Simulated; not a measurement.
Some atoms of an NVE trajectory of CdTe (zinc blende), cell Cd32Te32, with the crystal as the starting point [in the run: it stayed crystalline; mean temperature 655 K (target 680 K); density 5.38 g/cm³, volume +9 % from the start crystal's]; time step 4.0 fs, velocity Verlet. Calculation: PBE, large-core Te (plane waves, PAW). On the run's last frame a denser k-mesh moved the forces by 0.015 eV/Å rms, the static pressure by -0.17 GPa and the free energy by -30 meV/atom, which is about how far such values are converged.

```tsv
atom	mass (u)	x y z (Å)	v (Å/fs)	F (eV/Å)
Cd20	112.414	3.15886 9.83787 -0.39436	-0.000785 -0.002878 -0.004296	1.0692 0.9872 1.4711
Cd26	112.414	0.37251 10.12241 9.44205	-0.000368 -0.000529 0.004024	-0.6038 -0.1559 0.2780
Te31	127.600	4.61157 7.91141 8.35006	0.000873 0.002371 -0.000228	0.9198 0.5835 0.0069
Te61	127.600	8.39235 8.29361 11.44399	0.003036 -0.002058 0.001080	-0.5464 0.5168 0.3294
```

Task: Give their positions one step later.

Result: x' = x + vΔt + FΔt²/(2m), with 1 eV/(Å·u) = 0.0096485 Å/fs².
```csv
atom,x' y' z' (Å)
Cd20,3.15646 9.82704 -0.41053
Cd26,0.37062 10.12019 9.45833
Te31,4.61562 7.92125 8.34915
Te61,8.40417 8.28569 11.44851
```
